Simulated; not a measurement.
ZnSe: carrier doping

Base system: ZnSe in the zinc blende structure (space group F-43m, No. 216; a = 5.665 Å).

Carriers are added at fixed cell with a uniform background; the Fermi–Dirac width is that of 300 K.

Level of theory: r2SCAN, PAW, 500 eV (spin-orbit coupling left out).

Candidates:
(a) holes 1.0×10^21 cm⁻³
(b) electrons 2.0×10^21 cm⁻³
(c) holes 1.0×10^22 cm⁻³

Notes on the quantities. Fermi level from band edge: Fermi level relative to the doped band's edge (positive inside the band; to 0.05 eV).

Q: Order them by Fermi level from band edge, lowest first.

A: (a) holes 1.0×10^21 cm⁻³ (+0.20 eV), (c) holes 1.0×10^22 cm⁻³ (+0.70 eV), (b) electrons 2.0×10^21 cm⁻³ (+1.45 eV)

Carriers are added with a uniform compensating background; total energy and stress of such cells depend on the potential's zero and are not compared. No symmetry-breaking start was tried, so stability is untested.
